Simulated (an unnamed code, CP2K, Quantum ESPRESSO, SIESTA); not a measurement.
RuSi (P1, 8 atoms in the cell) computed with different codes at matched settings

Self-consistent single point, at a second geometry (atoms moved at random). First geometry:

```
RuSi
1.0
    4.59613     0.00000     0.00000
    0.00000     4.59613     0.00000
    0.00000     0.00000     4.59613
Si Ru
4 4
Direct
  0.16200   0.33800   0.66200
  0.66200   0.16200   0.33800
  0.83800   0.83800   0.83800
  0.33800   0.66200   0.16200
  0.87200   0.62800   0.37200
  0.37200   0.87200   0.62800
  0.12800   0.12800   0.12800
  0.62800   0.37200   0.87200
```

Second geometry:
```
RuSi
1.0
    4.59613     0.00000     0.00000
    0.00000     4.59613     0.00000
    0.00000     0.00000     4.59613
Si Ru
4 4
Direct
  0.17300   0.34501   0.66436
  0.65611   0.17092   0.34497
  0.83585   0.84161   0.82729
  0.34356   0.66305   0.16259
  0.87667   0.62593   0.36469
  0.37122   0.87394   0.63721
  0.11948   0.10512   0.13067
  0.62411   0.37442   0.86820
```

Shared settings, as the unnamed code writes them: kpoints.mp_grid.grid = 7 7 7; scf.occupations.method = fermi_dirac; scf.occupations.width = 0.0037 Ry. Potentials and cutoffs stand in the table.

```
code                                                                                                                                model  ΔF from the first geometry (meV/atom)  pressure (GPa)  largest force (eV/Å)       cutoff
----------------  -----------------------------------------------------------------------------------------------------------------------  -------------------------------------  --------------  --------------------  -----------
Quantum ESPRESSO                                                                           PBE, GBRV 1.5 ultrasoft (PBE) pseudopotentials                                   37.8           28.73                 3.214        40 Ry
unnamed                                                                                                            PBE, default PAW files                                   37.9           29.05                 3.223      30.9 Ry
SIESTA            GGA PBE, numerical atomic orbitals DZP, PseudoDojo PBE standard norm-conserving potentials (rewritten from UPF to PSML)                                   41.3           29.87                 3.531  grid 400 Ry
CP2K                                                              PBE, GPW, DZVP-MOLOPT-SR-GTH basis, GTH-PBE potentials (GTH_POTENTIALS)                                   37.8           29.81                 3.224  grid 500 Ry
```

Size of the force on each atom (eV/Å): Sizes of forces hide their directions.

```tsv
code	Si1	Si2	Si3	Si4	Ru5	Ru6	Ru7	Ru8
Quantum ESPRESSO	1.238	0.716	0.358	0.645	0.702	1.141	3.214	1.594
unnamed code	1.242	0.718	0.361	0.650	0.706	1.143	3.223	1.601
SIESTA	1.326	0.752	0.361	0.724	0.802	1.266	3.531	1.835
CP2K	1.232	0.717	0.340	0.640	0.691	1.145	3.224	1.609
```

On the unnamed code's run: spin polarisation is off.

The spread over the programs that give each value: ΔF from the first geometry within 3.5 meV/atom; pressure within 1.14 GPa; largest force within 0.317 eV/Å.

SIESTA and CP2K use small atom-centred bases, whose incompleteness enters pressures, forces and empty levels differently from a plane-wave cutoff. The unnamed code's pressure is given at a fixed set of plane waves, as the other plane-wave codes print theirs; with its correction for the finite basis it is 29.13 GPa. In the force vectors, SIESTA (by 0.323) lies more than 0.08 eV/Å from the median of the plane-wave programs.

The starting cell has typed, rounded lattice constants, without a prior relaxation at this level. Its lattice was rescaled by a random factor within 2.5 % of one. For this run, on top of that: atoms moved at random.

Keys are those of the unnamed code.
